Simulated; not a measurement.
Start of a relaxation of rock-salt VN (0 0 1) on rock-salt MgO (0 0 1) (film strained to the substrate, started from cuts of the bulks and a machine-learned relaxation; slabs Mg8O8 and N6V6, which can lie off the formulas), prepared with a machine-learned potential:

```yaml
crystal:
  lattice:
    - [3.00777, 0.00000, 0.02190]
    - [0.00000, 3.00777, -0.01674]
    - [-0.02895, 1.08358, 30.15540]
  atoms:
    - { symbol: Mg, position: [0.08587, 0.95696, 0.10659] }
    - { symbol: Mg, position: [0.60194, 0.48189, 0.03510] }
    - { symbol: Mg, position: [0.07953, 0.91041, 0.24796] }
    - { symbol: Mg, position: [0.58072, 0.43284, 0.17719] }
    - { symbol: Mg, position: [0.07201, 0.86775, 0.38901] }
    - { symbol: Mg, position: [0.57657, 0.38830, 0.31862] }
    - { symbol: Mg, position: [0.06718, 0.83498, 0.52966] }
    - { symbol: Mg, position: [0.56840, 0.34943, 0.45927] }
    - { symbol: O, position: [0.58656, 0.45695, 0.10714] }
    - { symbol: O, position: [0.10299, 0.98158, 0.03674] }
    - { symbol: O, position: [0.57932, 0.41049, 0.24777] }
    - { symbol: O, position: [0.08100, 0.93293, 0.17738] }
    - { symbol: O, position: [0.57206, 0.36810, 0.38817] }
    - { symbol: O, position: [0.07646, 0.88855, 0.31806] }
    - { symbol: O, position: [0.56728, 0.33416, 0.52850] }
    - { symbol: O, position: [0.06866, 0.84983, 0.45812] }
    - { symbol: N, position: [0.67282, 0.57771, 0.70087] }
    - { symbol: N, position: [0.16968, 0.08827, 0.63118] }
    - { symbol: N, position: [0.66665, 0.55498, 0.83336] }
    - { symbol: N, position: [0.17859, 0.07398, 0.76226] }
    - { symbol: N, position: [0.62946, 0.50837, 0.96485] }
    - { symbol: N, position: [0.13793, 0.03570, 0.89455] }
    - { symbol: V, position: [0.17228, 0.07697, 0.69507] }
    - { symbol: V, position: [0.67218, 0.58913, 0.63945] }
    - { symbol: V, position: [0.16903, 0.05814, 0.82627] }
    - { symbol: V, position: [0.68142, 0.57485, 0.76887] }
    - { symbol: V, position: [0.12416, 0.00927, 0.95721] }
    - { symbol: V, position: [0.63420, 0.53270, 0.90030] }
```

Calculation: PBE (plane waves to 420 eV, PAW). No spin–orbit coupling; the runs are not spin-polarised. Its k-point mesh 10×10×1, Fermi–Dirac width 0.05 eV.

Held fixed: cell quantities a, b, gamma; free forces relaxed under 0.04 eV/Å.

Problem. What does it relax into, and how much energy is released?

Solution. The energy falls by 1.529 eV, and the end has space group P1.

```yaml
crystal:
  lattice:
    - [3.00782, -0.00015, 0.01225]
    - [0.00033, 3.00689, -0.07448]
    - [-0.11964, 0.49973, 29.31470]
  atoms:
    - { symbol: Mg, position: [0.11371, 0.95361, 0.10770] }
    - { symbol: Mg, position: [0.61377, 0.44741, 0.03503] }
    - { symbol: Mg, position: [0.11362, 0.96573, 0.25293] }
    - { symbol: Mg, position: [0.61370, 0.45968, 0.18034] }
    - { symbol: Mg, position: [0.11343, 0.97787, 0.39815] }
    - { symbol: Mg, position: [0.61352, 0.47179, 0.32553] }
    - { symbol: Mg, position: [0.11331, 0.98996, 0.54349] }
    - { symbol: Mg, position: [0.61341, 0.48398, 0.47079] }
    - { symbol: O, position: [0.61372, 0.45366, 0.10776] }
    - { symbol: O, position: [0.11377, 0.94836, 0.03501] }
    - { symbol: O, position: [0.61362, 0.46573, 0.25295] }
    - { symbol: O, position: [0.11371, 0.95969, 0.18035] }
    - { symbol: O, position: [0.61343, 0.47788, 0.39817] }
    - { symbol: O, position: [0.11353, 0.97180, 0.32555] }
    - { symbol: O, position: [0.61329, 0.48913, 0.54355] }
    - { symbol: O, position: [0.11341, 0.98397, 0.47076] }
    - { symbol: N, position: [0.61207, 0.43772, 0.68738] }
    - { symbol: N, position: [0.11325, 0.98776, 0.61616] }
    - { symbol: N, position: [0.61316, 0.44410, 0.82382] }
    - { symbol: N, position: [0.11308, 0.99338, 0.75478] }
    - { symbol: N, position: [0.61359, 0.44989, 0.96239] }
    - { symbol: N, position: [0.11359, 0.99968, 0.89121] }
    - { symbol: V, position: [0.11216, 0.90989, 0.68472] }
    - { symbol: V, position: [0.61367, 0.51400, 0.62088] }
    - { symbol: V, position: [0.11334, 0.90985, 0.82281] }
    - { symbol: V, position: [0.61314, 0.52749, 0.75579] }
    - { symbol: V, position: [0.11351, 0.92335, 0.95769] }
    - { symbol: V, position: [0.61345, 0.52785, 0.89384] }
```
